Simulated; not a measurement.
Unnamed-code run on PdPt (R3m, 2 atoms in the cell): self-consistent single point.

Computed with PBEsol, default PAW files made with PBE (plane waves; the unnamed code).

The change in words: lattice scaled by 0.98; basis.ecutwfc: 420 eV → 190 eV. Reference geometry:
```
CELL_PARAMETERS angstrom
      1.37648     0.79471     4.53756
     -1.37648     0.79471     4.53756
      0.00000    -1.58943     4.53756
ATOMIC_POSITIONS crystal
  Pd 0.00367 0.00367 0.00367
  Pt 0.50000 0.50000 0.50000
```

Reference input (self-consistent single point, DFT, PBEsol, plane waves, default PAW files made with PBE): basis.ecutwfc = 420 eV; kpoints.mp_grid.grid = 14 14 14; hamiltonian.xc = pbesol; hamiltonian.pseudopotentials = {kind: paw} (the program's default PAW files); scf.occupations.method = fermi_dirac; scf.occupations.width = 0.1 eV. This run's input differs from it in these lines:

Unnamed-code input:
```diff
@@ -2,5 +2,5 @@
   lattice:
-    - [1.37648300, 0.79471200, 4.53756500]
-    - [-1.37648300, 0.79471200, 4.53756500]
-    - [0.00000000, -1.58942600, 4.53756500]
+    - [1.34895300, 0.77881800, 4.44681400]
+    - [-1.34895300, 0.77881800, 4.44681400]
+    - [0.00000000, -1.55763700, 4.44681400]
   atoms:
@@ -9,3 +9,3 @@
 basis:
-  ecutwfc: 420.0
+  ecutwfc: 190.0
 kpoints:
```

Log, with long lists cut:

```
SCF iter   1: F=—  HF=-19262.726352 eV  |F-HF|=—  |Δ(HF+E_count)|=         —  Δρ=2.29e-1  dr2=8.41e0  ethr=1.77e-3  ⟨swp⟩=4.0  Hψ=22531  notcnv=0
all-band conjugate gradients solve this SCF's bands
preconditioner: auto → Kerker (q_TF=auto, 2.844 Å⁻¹)
SCF iter   2: F=—  HF=-19259.778696 eV  |F-HF|=—  |Δ(HF+E_count)|=    2.95e0  Δρ=1.12e-1  dr2=1.75e0  ethr=1.77e-3  ⟨swp⟩=2.0  Hψ=14815  notcnv=0
   [... lines left out ...]
SCF iter   5: F=—  HF=-19258.993459 eV  |F-HF|=—  |Δ(HF+E_count)|=   1.24e-4  Δρ=3.89e-4  dr2=3.45e-5  ethr=2.61e-6  ⟨swp⟩=1.0  Hψ=6336  notcnv=0
SCF iter   6: F=—  HF=-19258.993457 eV  |F-HF|=—  |Δ(HF+E_count)|=   1.39e-6  Δρ=9.14e-5  dr2=2.40e-6  ethr=9.57e-8  ⟨swp⟩=2.3  Hψ=8892  notcnv=0
SCF iter   7: F=—  HF=-19258.993457 eV  |F-HF|=—  |Δ(HF+E_count)|=   1.36e-7  Δρ=2.43e-5  dr2=2.72e-7  ethr=6.65e-9  ⟨swp⟩=1.0  Hψ=6336  notcnv=0
SCF iter   8: F=-19258.993457 eV  HF=-19258.993457 eV  |F-HF|=8.80e-9  |Δ(HF+E_count)|=   3.24e-8  Δρ=5.57e-6  dr2=1.25e-8  ethr=2.78e-10  ⟨swp⟩=3.1  Hψ=16022  notcnv=0
SCF 1 converged in 8 iterations: F = -19258.993457 eV  dr2 = 1.25e-8
Free energy (F): -19258.993457 eV
Internal energy: -19258.881306 eV  (E = F + TS)
E sigma→0 (E₀):  -19258.937382 eV
Entropy (-TS):   -0.112152 eV (-56.076 meV/atom)
Fermi energy:    22.834480 eV
--- Forces (eV/Å), atoms counted from 1 ---
  atom   1  Pd     0.00000000    -0.00000001     0.35219445
  atom   2  Pt     0.00000000     0.00000001    -0.35219305
--- Stress (GPa, compression-positive) ---
      -35.867429       0.000000       0.000000
        0.000000     -35.867429      -0.000000
        0.000000      -0.000000     -33.165599
  P = ⅓ Tr σ = -34.9668 GPa (-349.668 kbar)
  The stress holds the Pulay correction. Without it, at fixed plane waves, as pw.x and ABINIT print it: P = -764.7321 GPa
```

The run converged in 8 iterations. Against the reference run the free energy rises by 15.8 eV/atom, the pressure goes from -1.63 to -34.97 GPa and the largest force goes from 0.577 to 0.352 eV/Å.

The starting cell comes from a database of computed structures (which also holds hypothetical and non-ambient phases and stackings), without a prior relaxation at this level. Its lattice was rescaled by up to half a per cent. One atom was moved a little off its site on purpose. For this run, on top of that: lattice scaled by 0.98. Spin polarisation is off. The unnamed code's pressure includes its estimate of the finite-basis (Pulay) stress. Without the estimate this run gives -764.73 GPa. The cutoff of 190 eV is far too low for these files: the rise in energy, the strongly negative pressure of a compressed cell and the reversed direction of the forces are errors of the small basis, not effects of the compression. The Pulay estimate doesn't repair the pressure here.
